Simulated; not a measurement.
Starting geometry of a relaxation of a model of amorphous Si$_{30}$N$_{44}$Ti$_{3}$, as a machine-learned potential (CHGNet) left it. It is a model cell: composition and starting density were chosen by hand, and all elements were melted together.

```
CELL_PARAMETERS angstrom
      9.55219     0.00000     0.00000
      0.00000     9.55219     0.00000
      0.00000     0.00000     9.55219
ATOMIC_POSITIONS crystal
  Si 0.48520 0.63684 0.91895
  Si 0.09632 0.30195 0.74906
  Si 0.67084 0.36184 0.88303
  Si 0.95498 0.84276 0.95879
  Si 0.77083 0.71578 0.37874
  Si 0.20951 0.99612 0.87517
  Si 0.96578 0.48221 0.98529
  Si 0.25266 0.24357 0.20815
  Si 0.14762 0.87878 0.17897
  Si 0.97008 0.02453 0.69901
  Si 0.71887 0.07597 0.05333
  Si 0.04244 0.55742 0.30183
  Si 0.87398 0.02806 0.31962
  Si 0.92917 0.69588 0.76187
  Si 0.15927 0.82022 0.61327
  Si 0.41171 0.80847 0.66476
  Si 0.44907 0.19764 0.98273
  Si 0.67726 0.82365 0.10314
  Si 0.09970 0.08629 0.41674
  Si 0.52996 0.51479 0.38599
  Si 0.68430 0.99296 0.54774
  Si 0.43242 0.38807 0.69380
  Si 0.95905 0.25949 0.21336
  Si 0.00017 0.52680 0.55539
  Si 0.63616 0.68440 0.64090
  Si 0.26440 0.43178 0.96373
  Si 0.30151 0.58315 0.15873
  Si 0.32811 0.76126 0.33985
  Si 0.25853 0.35655 0.48425
  Si 0.43804 0.93090 0.08120
  N  0.12999 0.47129 0.43213
  N  0.74068 0.69185 0.20124
  N  0.42418 0.20598 0.16335
  N  0.39082 0.33523 0.88016
  N  0.80651 0.08480 0.65547
  N  0.62696 0.14294 0.46439
  N  0.08691 0.12288 0.80288
  N  0.36552 0.04016 0.95398
  N  0.94424 0.87252 0.78458
  N  0.59905 0.51010 0.97198
  N  0.91729 0.61756 0.41421
  N  0.61757 0.34851 0.70851
  N  0.30900 0.78423 0.51241
  N  0.80979 0.92045 0.02589
  N  0.58113 0.86964 0.63687
  N  0.42770 0.42307 0.50289
  N  0.10001 0.18591 0.14176
  N  0.52948 0.79003 0.00248
  N  0.42520 0.62330 0.28055
  N  0.62953 0.40488 0.27964
  N  0.62719 0.18907 0.94759
  N  0.16272 0.68970 0.23578
  N  0.26833 0.87472 0.75137
  N  0.24290 0.19879 0.39098
  N  0.78860 0.62716 0.69419
  N  0.07220 0.66336 0.65448
  N  0.25425 0.41562 0.14679
  N  0.03972 0.95690 0.29261
  N  0.59434 0.98467 0.15841
  N  0.94439 0.18760 0.39756
  N  0.63001 0.64111 0.46531
  N  0.80446 0.15459 0.19121
  N  0.31758 0.60597 0.98022
  N  0.11676 0.90212 0.00670
  N  0.95458 0.36931 0.64440
  N  0.47752 0.64149 0.73279
  N  0.95584 0.45126 0.17770
  N  0.95271 0.65952 0.94291
  N  0.32429 0.89665 0.21853
  N  0.10284 0.40938 0.89565
  N  0.07651 0.97406 0.55882
  N  0.77503 0.90179 0.41001
  N  0.82420 0.38282 0.96543
  N  0.25277 0.32912 0.65931
  Ti 0.77157 0.26942 0.58876
  Ti 0.59668 0.20079 0.27979
  Ti 0.72650 0.49436 0.12731
```

All values below come from PBE, scalar-relativistic without spin-orbit coupling (plane waves to 420 eV, PAW). Sampling: the zone centre alone; Fermi-Dirac width 0.02 eV; no spin polarisation. The cell is held.

Neighbours within Si-Si 2.60 Å, Si-N 2.10 Å, Si-Ti 2.78 Å, N-N 1.70 Å, N-Ti 2.54 Å, Ti-Ti 3.12 Å count as bonded. Two cations that share two anions don't count as bonded, nor two that share one unless they lie closer than Si-Si 2.38 Å, Si-Ti 2.71 Å, Ti-Ti 3.04 Å.

Question: What does the relaxation do?

Answer: The energy falls by 7 meV/atom in 9 steps, and the largest force component goes from 1.01 to 0.028 eV/Å. Self-consistency was reached. Stress components of up to 5.3 GPa stay. Mean coordination at one set of cut-offs (metal atoms count anions alone where O, N, F or Cl are present): Si 4.00 to 4.00, N 3.05 to 3.07, Ti 4.67 to 5.00. A later run seeded with moments lost them.

Question: Which 6 atoms move most, and how (Å, apart from the cell's own change and a common shift)?

Answer: 
```tsv
atom	dx	dy	dz
Si22	0.02	-0.26	-0.08
N66	0.01	0.15	0.05
Ti75	0.08	-0.05	-0.08
N74	0.01	-0.10	-0.03
Si16	-0.01	0.09	0.03
N55	-0.04	0.02	0.08
```
